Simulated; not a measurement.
# Re-slab (√7×√7) on GaS (2×2), started at antiparallel, shifted by (2/3,1/3) (with S of the lower layer towards Re of the upper; layers strained to one cell); the local minimum reached from a spacing of 2.9 Å, and another start can end elsewhere

All values below come from PBE+D3(BJ) (plane waves to 420 eV, PAW). No spin–orbit coupling. Its k-point mesh 5×5×1, Fermi–Dirac width 0.05 eV. A dipole correction is on.

gap between facing atomic planes: 2.16 Å
step of the vacuum level across the stack (top less bottom): +0.71 eV
in-plane strain of Re-slab against the same thin slab relaxed alone: -0.7 %
interaction energy of the frozen layers: -91.8 meV/Å²
interaction energy without the D3 term at this geometry: -27.9 meV/Å²
work functions of the lower and upper faces: 4.29 and 5.01 eV
estimate of the barrier from a rigid shift of the sheet's edges: withheld, since binding this strong or this close can mix the sheet's bands with the metal's
work function of the free Re-slab face: 5.06 eV
electron barrier by the Schottky–Mott rule, from the layers frozen as in the stack: 0.96 eV

```
CELL_PARAMETERS angstrom
      7.18268     0.00000     0.00000
     -3.59134     6.22039     0.00000
      0.00000     0.00000    32.21500
ATOMIC_POSITIONS crystal
  S  0.33416 0.16241 0.28988
  S  0.33333 0.66667 0.29110
  S  0.83759 0.17175 0.28988
  S  0.82825 0.66584 0.28988
  Ga 0.17053 0.33032 0.32394
  Ga 0.15978 0.82947 0.32394
  Ga 0.66667 0.33333 0.32458
  Ga 0.66968 0.84022 0.32394
  Ga 0.17404 0.32641 0.40036
  Ga 0.15237 0.82596 0.40036
  Ga 0.66667 0.33333 0.40140
  Ga 0.67359 0.84763 0.40036
  S  0.33245 0.14889 0.44045
  S  0.33333 0.66667 0.43205
  S  0.85111 0.18356 0.44045
  S  0.81644 0.66755 0.44045
  Re 0.04456 0.80643 0.50811
  Re 0.19357 0.23812 0.50811
  Re 0.33333 0.66667 0.50742
  Re 0.47353 0.09655 0.50829
  Re 0.62302 0.52647 0.50829
  Re 0.76188 0.95544 0.50811
  Re 0.90345 0.37698 0.50829
  Re 0.00000 0.00000 0.57357
  Re 0.14274 0.42928 0.57381
  Re 0.28654 0.85726 0.57381
  Re 0.42710 0.28496 0.57378
  Re 0.57072 0.71346 0.57381
  Re 0.71504 0.14214 0.57378
  Re 0.85786 0.57290 0.57378
  Re 0.04762 0.80952 0.64653
  Re 0.19048 0.23810 0.64653
  Re 0.33333 0.66667 0.64670
  Re 0.47619 0.09524 0.64654
  Re 0.61905 0.52381 0.64654
  Re 0.76190 0.95238 0.64653
  Re 0.90476 0.38095 0.64654
  Re 0.00000 0.00000 0.71239
  Re 0.14286 0.42857 0.71247
  Re 0.28571 0.85714 0.71247
  Re 0.42857 0.28571 0.71242
  Re 0.57143 0.71429 0.71247
  Re 0.71429 0.14286 0.71242
  Re 0.85714 0.57143 0.71242
```
